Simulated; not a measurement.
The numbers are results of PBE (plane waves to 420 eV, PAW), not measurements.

Planar average of the electrostatic potential across the slab, in eV from the Fermi level, for Cl on the 1x1 (111) surface of fcc Al, one in a 2x1 cell, started at the site 'hollow Al-Al-Al over Al at depth 4.6 Å':

```
z (Å)  V (eV)
-----  ------
5.30     4.03
5.59     4.03
5.89     4.03
6.18     4.02
6.48     4.02
6.77     4.00
7.07     3.97
7.36     3.90
7.66     3.76
7.95     3.47
8.24     2.85
8.54     1.62
8.83    -0.84
9.13    -4.72
9.42    -6.88
9.72    -7.29
10.01   -7.14
10.31   -5.80
10.60   -2.44
10.89   -0.47
11.19   -1.58
11.48   -5.00
11.78   -7.00
12.07   -7.40
12.37   -7.17
12.66   -5.67
12.96   -2.28
13.25   -0.60
13.54   -2.11
13.84   -5.48
14.13   -7.12
14.43   -7.38
14.72   -7.06
15.02   -5.27
15.31   -1.93
15.61   -0.69
15.90   -2.57
16.19   -5.85
16.49   -7.31
16.78   -7.69
17.08   -7.47
17.37   -5.47
17.67   -2.11
17.96   -1.45
18.26   -3.27
18.55   -4.47
18.84   -3.75
19.14   -1.05
19.43    2.18
19.73    3.66
20.02    4.18
20.32    4.38
20.61    4.45
20.91    4.48
21.20    4.49
21.49    4.49
21.79    4.49
22.08    4.49
22.38    4.50
22.67    4.50
22.97    4.50
```

Slab: 9 atoms, 7.0 Å thick at the start under the adsorbate (thin: gaps and levels are the slab's own); k 6x12x1, smearing 0.1 eV, dipole-corrected; 4 atoms held, the rest relaxed; held to the start's symmetry, so lower structures may exist; no spin, no spin-orbit, no U, no dispersion correction. At the end it is bonded to 3 Al. In PBE this state lies 0.05 eV over the lowest of the starts that converged ('bridge Al-Al (span 2.9 Å)').

**Question.** The surface cell has an area of 14.15 Å². What dipole along the normal does the step between the two vacuum levels imply?

**Answer.** the top vacuum level lies 0.47 eV above the bottom one; p = −ε₀ A ΔV (ε₀ = 0.005526 e/(V·Å)) gives -0.04 e·Å a cell.
